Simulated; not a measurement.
Relaxed 32-atom cells of (Al,Ga)N in the zinc blende type, of low symmetry and near-random order, with the end members in the same type and cell. The zinc blende type need not be the stable form of AlN and GaN, so that mixing against the stable forms can cost more. Here −b is the interaction parameter Ω of a regular solution. Left out are ordered and sheared cells and those that changed their type; one cell stands for each fraction.

Calculation: PBE (plane waves to 420 eV, PAW). Spin–orbit coupling is left out; PBE gaps are too small against experiment.

```
cell        fraction of Ga  mixing enthalpy (meV a mixed site)
----------  --------------  ----------------------------------
AlN                      0                                   0
Al3GaN4             0.2500                                   3
Al5Ga3N8            0.3750                                   4
AlGaN2              0.5000                                   5
Al3Ga5N8            0.6250                                   5
AlGa3N4             0.7500                                   4
Al3Ga13N16          0.8125                                   3
GaN                      1                                   0
```

### Question
Does y = y0 + (y1 − y0) x − b x (1 − x), with y0 and y1 the end rows describe these rows, with x the second column and y the third?

### Answer
Yes, to about their rounding: the rows rise from 0 to a single flat top near the middle and fall back to 0, as the parabola does with a negative b. They span 5 only, so that whole-number rounding leaves b rough and can't settle whether the curve is slightly skewed.
